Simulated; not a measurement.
Bond-angle distributions (per cent of the angles at each element, bins of 10°) of a relaxed model of amorphous B$_{40}$C$_{8}$H$_{12}$ at 1.80 g/cm³. Level of theory: PBE, scalar-relativistic without spin-orbit coupling (plane waves to 420 eV, PAW).

Preparation: random packing, a CHGNet melt and quench, and a DFT relaxation. The hot cell started wider than the set density and was brought back towards it in steps. It is the lowest in DFT energy of 2 quenches. It is a model cell: composition and starting density were chosen by hand, and all elements were melted together. No dispersion term was used. Its density started from a set value of 1.80 and ended at 1.80 g/cm³. Cooling (nominally 730 K/ps over its main leg) ran many orders faster than in experiment, which tends to leave more defects and strain. One small periodic cell is one sample of the glass; other quenches scatter about these values. The volume was held where the preparation left it, at a PBE pressure of -3.8 GPa (tension). Stress components on the final sampling reach 6.6 GPa. On a 2×2×2 Γ-centred mesh force components of up to 0.22 eV/Å stay, since the relaxation ran on one k-point at (1/4, 1/4, 1/4).

Neighbours within B-B 2.08 Å, B-C 1.94 Å, B-H 1.42 Å, C-C 1.82 Å, C-H 1.32 Å, H-H 0.90 Å count as bonded.

| angle (°) | at B | at C |
|---|---|---|
| 50-60 | 19 | 0 |
| 60-70 | 11 | 16 |
| 70-80 | 1 | 7 |
| 80-90 | 1 | 4 |
| 90-100 | 5 | 5 |
| 100-110 | 20 | 21 |
| 110-120 | 16 | 18 |
| 120-130 | 12 | 12 |
| 130-140 | 6 | 12 |
| 140-150 | 4 | 4 |
| 150-160 | 2 | 0 |
| 160-170 | 1 | 0 |
| 170-180 | 0 | 0 |

They go with these counts of neighbours within the cut-offs, cation contacts included: B mean 5.4, most often 5; C mean 4.2, most often 4.
